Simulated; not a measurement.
A periodic model of amorphous silicon (Si120): The frame is taken from the quench, at a set temperature of 300 K (mean kinetic temperature of the stretch 307 K), run with the CHGNet potential and a short-range wall. The volume is set by the preparation, not predicted. It is a model cell: composition and starting density were chosen by hand, and all elements were melted together. Levels lie close to the Fermi energy in this frame, and no moments were tried. The stretch lasted under a few ps.

```
CELL_PARAMETERS angstrom
     13.64881     0.00000     0.00000
      0.00000    13.64881     0.00000
      0.00000     0.00000    13.64881
ATOMIC_POSITIONS crystal
  Si 0.46149 0.53409 0.32581
  Si 0.87469 0.18324 0.64537
  Si 0.45953 0.84527 0.78839
  Si 0.46932 0.86646 0.05609
  Si 0.71490 0.22857 0.58153
  Si 0.16436 0.22132 0.06981
  Si 0.00057 0.93754 0.39448
  Si 0.14310 0.27216 0.33852
  Si 0.01733 0.80303 0.62000
  Si 0.69501 0.36462 0.71383
  Si 0.33358 0.05289 0.25745
  Si 0.20151 0.72519 0.97918
  Si 0.30693 0.29629 0.26937
  Si 0.57666 0.26966 0.01598
  Si 0.26247 0.66395 0.12233
  Si 0.23562 0.36554 0.00079
  Si 0.81678 0.32586 0.19980
  Si 0.04114 0.05180 0.25348
  Si 0.31762 0.71084 0.86686
  Si 0.47851 0.70367 0.53271
  Si 0.31428 0.33776 0.85002
  Si 0.01547 0.44789 0.36180
  Si 0.77350 0.07989 0.12411
  Si 0.92789 0.97543 0.83386
  Si 0.32332 0.50065 0.08703
  Si 0.45408 0.01266 0.78178
  Si 0.69242 0.96769 0.02723
  Si 0.75366 0.81090 0.75331
  Si 0.67464 0.65784 0.78376
  Si 0.12782 0.90521 0.52151
  Si 0.33640 0.89510 0.30141
  Si 0.24538 0.97374 0.93272
  Si 0.76387 0.52164 0.53209
  Si 0.16979 0.52122 0.35196
  Si 0.47845 0.50801 0.00803
  Si 0.02407 0.67168 0.51582
  Si 0.98861 0.19570 0.36274
  Si 0.43907 0.25733 0.12343
  Si 0.81053 0.31947 0.94991
  Si 0.87990 0.01563 0.65782
  Si 0.57108 0.07658 0.94880
  Si 0.46669 0.74438 0.92215
  Si 0.50029 0.04548 0.45967
  Si 0.63319 0.84436 0.13629
  Si 0.62185 0.44324 0.47123
  Si 0.07959 0.40983 0.93506
  Si 0.86809 0.93507 0.50200
  Si 0.66234 0.10054 0.80186
  Si 0.77639 0.23882 0.79876
  Si 0.22342 0.81850 0.41487
  Si 0.41592 0.55279 0.48818
  Si 0.90376 0.75154 0.98934
  Si 0.38393 0.77880 0.17390
  Si 0.24784 0.49659 0.50862
  Si 0.42467 0.14379 0.57920
  Si 0.57085 0.77565 0.39328
  Si 0.23219 0.19921 0.77450
  Si 0.42099 0.00039 0.96298
  Si 0.44553 0.88661 0.43283
  Si 0.97792 0.31668 0.25024
  Si 0.54674 0.73277 0.68193
  Si 0.66713 0.82704 0.59547
  Si 0.77171 0.52795 0.70210
  Si 0.84624 0.59328 0.03124
  Si 0.13542 0.56942 0.61814
  Si 0.83572 0.78028 0.57837
  Si 0.74726 0.47983 0.94249
  Si 0.37775 0.29993 0.51473
  Si 0.80739 0.87807 0.91560
  Si 0.45403 0.26586 0.34945
  Si 0.97648 0.28078 0.95379
  Si 0.53604 0.39395 0.74457
  Si 0.62604 0.42838 0.06125
  Si 0.18233 0.13950 0.22766
  Si 0.98887 0.37829 0.52200
  Si 0.74424 0.23639 0.07626
  Si 0.52744 0.17221 0.72072
  Si 0.71046 0.45651 0.22241
  Si 0.29560 0.56981 0.76515
  Si 0.69503 0.85434 0.32052
  Si 0.51074 0.68461 0.25131
  Si 0.01469 0.21002 0.53274
  Si 0.49851 0.10294 0.29856
  Si 0.83428 0.73359 0.30896
  Si 0.24959 0.33686 0.65346
  Si 0.99497 0.88931 0.05973
  Si 0.78383 0.61493 0.18687
  Si 0.71168 0.28219 0.32106
  Si 0.42029 0.08266 0.10812
  Si 0.70422 0.97690 0.68173
  Si 0.21178 0.86657 0.80021
  Si 0.69187 0.11442 0.27551
  Si 0.15689 0.32505 0.50694
  Si 0.85900 0.65446 0.45800
  Si 0.59813 0.63544 0.94988
  Si 0.75140 0.99922 0.38993
  Si 0.16557 0.12611 0.92395
  Si 0.42527 0.47638 0.84110
  Si 0.33947 0.79971 0.54209
  Si 0.11527 0.68115 0.37854
  Si 0.48520 0.27421 0.85237
  Si 0.76922 0.34933 0.46984
  Si 0.48834 0.42741 0.58790
  Si 0.00011 0.77700 0.29190
  Si 0.31513 0.06913 0.68371
  Si 0.08969 0.89603 0.20107
  Si 0.98495 0.55417 0.92966
  Si 0.30424 0.46853 0.25587
  Si 0.63318 0.67285 0.12565
  Si 0.25802 0.91072 0.63974
  Si 0.17927 0.86729 0.05670
  Si 0.65999 0.05511 0.52821
  Si 0.99100 0.10069 0.93802
  Si 0.56943 0.40438 0.30995
  Si 0.04283 0.71546 0.89677
  Si 0.16897 0.45658 0.76829
  Si 0.03793 0.83854 0.78337
  Si 0.02636 0.45363 0.67767
  Si 0.93836 0.04603 0.09515
  Si 0.92192 0.55033 0.76941
```

Method: PBE, scalar-relativistic without spin-orbit coupling (plane waves to 420 eV, PAW). Sampling: the zone centre alone; Fermi-Dirac width 0.05 eV; no spin polarisation. One k-point is coarse where levels lie close to the Fermi energy, as here: forces can move by some tenths of an eV/Å on a denser mesh.

### Question
What static pressure (without the ions' kinetic part) does the frame have on this sampling and cutoff?

### Answer
-0.20 GPa

### Question
Which atoms bear the largest forces, and how large is the r.m.s. force component?

### Answer
Si19 (2.35 eV/Å along [-0.47, 0.00, -0.88]), Si42 (2.33 eV/Å along [0.70, 0.40, 0.59]), Si103 (1.95 eV/Å along [-0.10, -0.28, -0.95]), Si12 (1.91 eV/Å along [-0.88, -0.35, 0.32]), Si41 (1.76 eV/Å along [0.91, 0.30, 0.29]), Si18 (1.71 eV/Å along [-0.97, 0.12, 0.19]), Si31 (1.68 eV/Å along [-0.40, -0.92, 0.01]), Si80 (1.68 eV/Å along [0.58, -0.07, -0.81]). The r.m.s. component is 0.61 eV/Å.
